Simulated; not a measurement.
Terminations of the (115) surface of silicon, measured from the surface '2 pairs of surface atoms bonded, B on one of 6 surface atoms (three bonds, no cap there), Cl on every dangling bond elsewhere'. Atoms come from or go to: B: alpha boron, Cl: ½ Cl2(g), Ge: germanium, H: ½ H2(g), P: black phosphorus, S: ⅛ S8(g), Si: silicon. ΔE is the energy of forming the row's surface from that one (negative: more stable at these reservoirs); the vacuum level's shift is aligned on the shared bottom. No zero-point or thermal terms. These are constructed structures in small cells; real faces may alloy, dewet or reconstruct in larger ones, and not all known structures of the face are among them. Slabs of about 16 Å, Fermi-Dirac smearing of 0.025 eV. Bottom of the slabs: built like the top, H on every dangling bond, free. Relaxed from the named starts with such symmetry as they have, on meshes of like density; energies extrapolated to zero smearing; spin only where a row says so; no spin-orbit coupling, no U. Brackets mark spin-polarised runs, whose order is one that fits the cell. Where a second, spin-polarised start was run, the lower counts. A dash marks a value that is undefined for that row (no clear gap, or no work function of a gapped slab) or was not read reliably on its mesh.

The numbers are results of PBE (plane waves to 420 eV, PAW), not measurements.

```
surface                                                                                                                                  atoms added per 1x1  ΔE per 1x1 (eV)  slab gap (eV)  shift of the vacuum level (eV)
----------------------------------------------------------------------------------------------------------------------  ------------------------------------  ---------------  -------------  ------------------------------
2 pairs of surface atoms bonded, B on one of 6 atoms under the surface, no caps [spin, 0.9 μB a cell]                                                -2.5 Cl             6.00              –                           -0.96
2 pairs of surface atoms bonded, one Cl, on a paired Si at depth 0.0 Å [spin, 1.0 μB a cell]                                          -0.5 B, -2 Cl, +0.5 Si             4.62           0.41                           -0.42
2 pairs of surface atoms bonded, Ge on the surface atoms and those under them, no caps                                       -0.5 B, -2.5 Cl, +6 Ge, -5.5 Si              ___            ___                           -1.09
2 pairs of surface atoms bonded, Ge on one of 6 atoms under the surface, no caps                                                    -0.5 B, -2.5 Cl, +0.5 Ge             5.66           0.51                           -0.77
2 pairs of surface atoms bonded, Cl on both atoms of one pair (paired Si at depth 0.0 Å), H elsewhere                         -0.5 B, -1.5 Cl, +2 H, +0.5 Si              ___           1.19                           -0.44
2 pairs of surface atoms bonded, Cl on 5 of 6 dangling bonds, none on a paired Si at depth 1.1 Å [spin, 1.0 μB a cell]                       -0.5 B, +0.5 Si            -0.22            ___                           -0.04
unpaired: 0 pairs of surface atoms bonded, no caps (2 Si–Si bonds formed)                                                           -0.5 B, -2.5 Cl, +0.5 Si             5.78           0.54                           -0.71
2 pairs of surface atoms bonded, Ge on one of 6 atoms of the third shell, H on every dangling bond                            -0.5 B, -2.5 Cl, +0.5 Ge, +3 H             3.09           1.19                           -1.06
2 pairs of surface atoms bonded, SH on every dangling bond (like top atoms buckled by 0.6 Å)                            -0.5 B, -2.5 Cl, +3 H, +3 S, +0.5 Si             1.06           1.18                           -0.65
2 pairs of surface atoms bonded, Cl on both atoms of one pair (paired Si at depth 1.1 Å), H elsewhere                         -0.5 B, -1.5 Cl, +2 H, +0.5 Si             1.45           1.18                           -0.64
2 pairs of surface atoms bonded, Ge on one of 6 surface atoms, Cl on every dangling bond                                            -0.5 B, +0.5 Cl, +0.5 Ge            -1.29           1.16                            0.12
2 pairs of surface atoms bonded, P on one of 6 atoms under the surface, no caps [spin, 1.0 μB a cell]                                -0.5 B, -2.5 Cl, +0.5 P             5.61           0.33                           -0.56
```

Task: Complete the blanks.

Result: 
- 2 pairs of surface atoms bonded, Ge on the surface atoms and those under them, no caps, ΔE per 1x1 (eV): 4.82
- 2 pairs of surface atoms bonded, Ge on the surface atoms and those under them, no caps, slab gap (eV): 0.38
- 2 pairs of surface atoms bonded, Cl on both atoms of one pair (paired Si at depth 0.0 Å), H elsewhere, ΔE per 1x1 (eV): 1.46
- 2 pairs of surface atoms bonded, Cl on 5 of 6 dangling bonds, none on a paired Si at depth 1.1 Å [spin, 1.0 μB a cell], slab gap (eV): 0.53
